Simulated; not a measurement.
PbS: point defects

Take a 16-atom supercell of PbS in the rock salt structure (space group Fm-3m, No. 225; a = 5.903 Å) at its relaxed geometry as the base.

One neutral defect a cell, atoms relaxed at fixed cell.

Computed with PBEsol, PAW, 420 eV (without spin-orbit coupling).

```json
[
 {"variant": "perfect supercell", "pressure": "0.0 GPa", "largest displacement of a host atom from its site in the perfect cell": "–"},
 {"variant": "Tl on a Pb site", "pressure": "-0.5 GPa", "largest displacement of a host atom from its site in the perfect cell": "0.04 Å"},
 {"variant": "Pb vacancy", "pressure": "-0.9 GPa", "largest displacement of a host atom from its site in the perfect cell": "0.24 Å"},
 {"variant": "S vacancy", "pressure": "-1.4 GPa", "largest displacement of a host atom from its site in the perfect cell": "0.07 Å"},
 {"variant": "Pb on a S site (antisite)", "pressure": "1.5 GPa", "largest displacement of a host atom from its site in the perfect cell": "0.09 Å"}
]
```

The cell is small, so the values are those of an ordered compound at a high defect concentration; dilute-limit values will differ. A case with no gap was solved on a k-mesh chosen for an insulator, which is coarse for it. Seeded moments were not kept for Tl on a Pb site, Pb vacancy, S vacancy and Pb on a S site (antisite).
